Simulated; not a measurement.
## KTaO3: energy against volume

KTaO3 (cubic perovskite, Pm-3m, 13.035 Å³/atom at rest, cube axes along x, y and z) under an equal strain ε along all three axes. PBE in a plane-wave DFT program (PAW, default set), 420 eV, 8×8×8 Γ-centred mesh, Fermi-Dirac smearing 0.05 eV; ions are relaxed within the symmetry of each cell.

Here V stands for volume and E for E less E0.

```csv
volume (Å³/atom),E less E0 (meV/atom),pressure (GPa)
12.344,23.83,11.59
12.572,10.42,7.40
12.802,2.58,3.55
13.035,0.00,0.01
13.271,2.45,-3.24
13.510,9.52,-6.21
13.752,21.00,-8.93
14.244,?,?
```

Fit E of the 7 rows that show it with the third-order Birch-Murnaghan form, a cubic in V^(-2/3). With u = V^(-2/3) - 0.181, the rows have u = 0.006225, 0.003954, 0.001732, -0.000452, -0.002599, -0.004709, -0.006783. Least squares gives E = 0.143 + 491.96·u + 529369·u² + 499646·u³. Residuals (row less fit): -0.009, 0.025, -0.006, -0.029, 0.019, 0.007, -0.006; standard error 0.026 (degrees of freedom: 3). Its minimum lies at u = -0.000465, so V0 = (0.180535)^(-3/2) = 13.04. There d²E/du² = 1057000 and d³E/du³ = 2998000, so B0 = (4/9) × 13.04^(-7/3) × 1057000 × 0.160218 = 188 GPa (the last factor turns the table's units into GPa).

Question: Estimate the missing E (V = 14.244); what did the run itself give?

Answer: u = -0.010819, so E = 0.143 + 491.96 × (-0.010819) + 529369 × (-0.010819)² + 499646 × (-0.010819)³ = 56.151 meV/atom. The calculation gives 55.94 meV/atom, 0.211 meV/atom below the prediction (0.4 % of the range of E in the table once this row is filled in). The row lies outside the fitted rows, so this is an extrapolation. From the scatter of the fitted rows alone, a prediction at this place has a standard error of 0.156 meV/atom, so the miss is 1.4 times that.

The primitive cell can neither tilt nor turn polar against its symmetry, as such crystals can under strain. Other structures, which can take over under pressure, weren't tried. Rows are the converged runs of the series near zero and its far end; series whose fitted rows scatter by over a few per cent of the range, as at a crossing or softening among them, aren't shown in this form.
